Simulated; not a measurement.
A set of related cells and their density of states at the Fermi level.

Cell A: Mo (bcc, Im-3m), 1 atom in the cell; spin state with PBE: run without spin, k-point mesh 26×26×26 on the run's own vectors.
```
CELL_PARAMETERS angstrom
     -1.58060     1.58060     1.58060
      1.58060    -1.58060     1.58060
      1.58060     1.58060    -1.58060
ATOMIC_POSITIONS crystal
  Mo 0.00000 0.00000 0.00000
```

Cell B: W (bcc, Im-3m), 1 atom in the cell; spin state with PBE: run without spin, k-point mesh 26×26×26 on the run's own vectors.
W is taken in the cubic space group Im-3m (No. 229), the bcc (W type) structure, Pearson symbol cI2. Cell: a = b = c = 3.1838 Å, α = β = γ = 90.00°. W on 2a is coordinated by 8 W at 2.757 Å and 6 W at 3.184 Å. (Neighbours: up to the widest gap in distance over summed covalent radii, below 1.35, at either atom.)
(The calculation used a cell of 1 atom; values per cell refer to that cell.)

Cell C: TiN (rock salt, Fm-3m), 2 atoms in the cell; spin state with PBE: run without spin, k-point mesh 14×14×14 on the run's own vectors.
```cif
data_NTi
_chemical_formula_sum 'Ti1 N1'
_space_group_name_H-M_alt 'P 1'
_space_group_IT_number 1
_cell_length_a 3.00299
_cell_length_b 3.00299
_cell_length_c 3.00299
_cell_angle_alpha 60.000
_cell_angle_beta 60.000
_cell_angle_gamma 60.000
loop_
_space_group_symop_operation_xyz
  'x, y, z'
loop_
_atom_site_label
_atom_site_type_symbol
_atom_site_fract_x
_atom_site_fract_y
_atom_site_fract_z
_atom_site_occupancy
Ti1 Ti 0.00000 0.00000 0.00000 1
N1 N 0.50000 0.50000 0.50000 1
```

All numbers come from an electronic-structure code, plane waves with PAW, its PAW set soft_1, cutoff 420 eV, 500 eV for r2SCAN. The structures are at rest with PBE; other levels are single points on them. Neutral cells; Fermi-Dirac smearing of at most 0.10 eV in the solids, energies taken to zero width. The lattices are those relaxed with PBE, so at other levels the solids can be strained, which adds to the spread. The runs are scalar-relativistic, without spin-orbit coupling. No Hubbard U is applied. A dispersion term ran beside these levels; it doesn't touch the electrons. Both spins, broadened by a Gaussian of 0.2 eV on the run's mesh.

### Question
Predict the density of states at the Fermi level (states/eV per atom) of each cell with r2SCAN.

### Answer
| system | r2SCAN |
|---|---|
| A | 0.57 |
| B | 0.41 |
| C | 0.44 |

With r2SCAN the value is lowest for B and highest for A.

### Question
How do the other levels compare?

### Answer
```json
[
 {"cell": "A", "PBE": "0.64"},
 {"cell": "B", "PBE": "0.47"},
 {"cell": "C", "PBE": "0.45"}
]
```

With PBE the value is lowest for C and highest for A.
